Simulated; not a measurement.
## Step by step: energy of one form of LiBe over another

Consider the energy of one form of LiBe over another. The value is E(A) − E(B), in meV per atom.

A: LiBe (Fd-3m), 4 atoms in the cell; this is a structure built by hand that this text hasn't matched to a measured one.
```xyz
4
Lattice="0.0000 2.8021 2.8021 2.8021 0.0000 2.8021 2.8021 2.8021 0.0000" Properties=species:S:1:pos:R:3 pbc="T T T"
Li     0.0000     0.0000     0.0000
Li     1.4010     1.4010     1.4010
Be     2.8021     2.8021     2.8021
Be     4.2031     4.2031     4.2031
```

B: LiBe (CsCl type, Pm-3m), 2 atoms in the cell; this is a structure built by hand that this text hasn't matched to a measured one.
```yaml
crystal:
  lattice:
    - [2.81531, 0.00000, 0.00000]
    - [0.00000, 2.81531, 0.00000]
    - [0.00000, 0.00000, 2.81531]
  atoms:
    - { symbol: Li, position: [0.00000, 0.00000, 0.00000] }
    - { symbol: Be, position: [0.50000, 0.50000, 0.50000] }
```

Method: PAW, neutral cells at 0 K with nuclei at rest, on structures from PBE. The program runs with its default PAW set. Other levels take these structures. The lattices are those relaxed with PBE, so at other levels the solids can be strained, which adds to the spread. A dispersion term (D3(BJ), or D4 for r2SCAN) was computed beside these levels and is taken off wherever the name lacks it. No phonons were computed, so the higher form may be unstable once its symmetry is let go.

Total energies of the cells in eV, at zero smearing width. They compare only within one column; the weights balance every element.

| cell | atoms | weight | r2SCAN | PBEsol |
|---|---|---|---|---|
| A: LiBe (Fd-3m) | 4 | +1 | -595.97776 | -585.77243 |
| B: LiBe (CsCl type) | 2 | −2 | -297.69365 | -292.60955 |

r2SCAN: (-595.97776) − 2 × (-297.69365) = -0.590 eV; dividing by 4 atoms gives -148 meV/atom.

PBEsol: (-585.77243) − 2 × (-292.60955) = -0.553 eV; dividing by 4 atoms gives -138 meV/atom.

What follows from the r2SCAN value: Against the thermal energy at 300 K, k_BT = 25.9 meV, the difference of 147.6 meV per atom is 5.7 k_BT. To turn the order at 1000 K, where k_BT = 86.2 meV, the higher one would need 1.7 k_B per atom more entropy.
